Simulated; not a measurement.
```xyz
32
Lattice="-6.6473 6.6443 6.6448 6.6472 -6.6429 6.6433 6.6595 6.6551 -6.6434" Properties=species:S:1:pos:R:3 pbc="T T T"
Cd     6.6405     3.3799    -3.3191
Cd     6.6176    -0.0133    -0.0692
Cd     6.7126    -3.4311     3.2874
In     3.3872     6.7012    -3.2086
Cd    -0.0059     0.0799     0.0804
Cd     3.3351     3.2398     0.0232
In     3.1823     0.0726     3.1880
In     6.6325     3.2967     3.3220
Cd     3.4835    -3.2092     6.6839
Cd    -0.0380     6.5430     0.0601
Cd    -0.0296     3.3665     3.2934
Cd     3.3537     6.6528     3.3604
Cd     0.0815     0.0758     6.7004
Cd     3.1696     3.2931     6.7238
Cd    -3.2658     6.6766     3.1902
In    -3.3092     3.1945     6.5739
Te     1.6940    -1.6634     4.9647
Te     8.3127     1.6520     1.6411
Te     1.6838     4.9900    -1.6722
Sb    -1.5504     1.6509     4.9954
Sb     1.5966     1.7598     1.6307
Te     5.0284     4.9723     1.6574
Te     4.9691     1.6433     4.9684
Te    -5.0236     4.9607     5.0021
Sb    -1.6259     4.9980     1.7112
Te     1.6555     8.3211     1.6610
Te     1.6791     5.0120     4.9809
Te     4.9701    -4.9873     4.9840
Sb     1.6691     1.6333     8.3402
Te     4.9397     5.0121    -4.9904
Te     5.0210     1.6891    -1.6797
Te     4.9452    -1.6854     1.6512
```

The mixing enthalpy is taken against the end members in the zinc blende type, relaxed in the same cell and mesh.

Computed with PBE (plane waves to 420 eV, PAW). Spin–orbit coupling is left out; with elements this heavy it can move edges by tenths of an eV. Its k-point mesh 3×3×3, Fermi–Dirac width 0.01 eV.

Task: Give the composition and order of this alloy cell, and its volume, bond lengths, mixing enthalpy and gap.

Result: A 32-atom cell of (In,Cd)(Sb,Te) started in the zinc blende structure, site fractions In 0.250, Cd 0.750, Sb 0.250, Te 0.750, short-range order -0.06 among the nearest mixed sites of the first mixed sublattice (0 is random, a negative value favours unlike neighbours), space group P1 at the end.
```
Quantity                                                                                          Result
----------------------------------------------------------  --------------------------------------------
volume per atom                                                                                 36.74 Å³
Cd–Te bonds (within 1.22 times the sum of covalent radii)   2.914 Å on average, from 2.836 to 3.052 (35)
Cd–Sb bonds (within 1.22 times the sum of covalent radii)   2.787 Å on average, from 2.757 to 2.855 (13)
In–Te bonds (within 1.22 times the sum of covalent radii)   2.903 Å on average, from 2.855 to 2.971 (13)
In–Sb bonds (within 1.22 times the sum of covalent radii)    2.812 Å on average, from 2.790 to 2.824 (3)
mixing enthalpy per site of the first mixed sublattice                                           111 meV
departure of the mean lattice parameter from Vegard's line                                        +0.4 %
PBE gap over the mesh and listed points off it                                       closed or nearly so
```
